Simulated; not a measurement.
Start from C (space group R-3m, No. 166; a = 2.4551 Å, c = 10.0466 Å (hexagonal axes); layered, stacked along the Cartesian z axis).

Method: r2SCAN+rVV10 (PAW; 500 eV plane waves; without spin-orbit coupling), earlier PAW set.

One thing is altered: 0.0262 holes added to each cell, a density of 1.5×10^21 cm⁻³, with a uniform compensating background at fixed cell and a 300 K Fermi–Dirac width.

Problem. Estimate how far the Fermi level then lies inside the valence band, measured from the highest valence level on a Γ-centred 36×36×36 mesh.

Solution. The Fermi level relative to the doped band's edge on this mesh (positive inside the band; to 0.05 eV) is +0.65 eV. This is rhombohedral graphite, a semimetal whose bands touch between the mesh points. The mesh shows a false gap of 0.24 eV, so the edge it finds lies about 0.12 eV below the touching point, and the true depth is larger by about that much.

Carriers are added with a uniform compensating background; total energy and stress of such cells depend on the potential's zero and are not compared; many-body gap narrowing is missing at this level. No phonon test of stability was made. The base started in C2/m and relaxed to R-3m at this level.
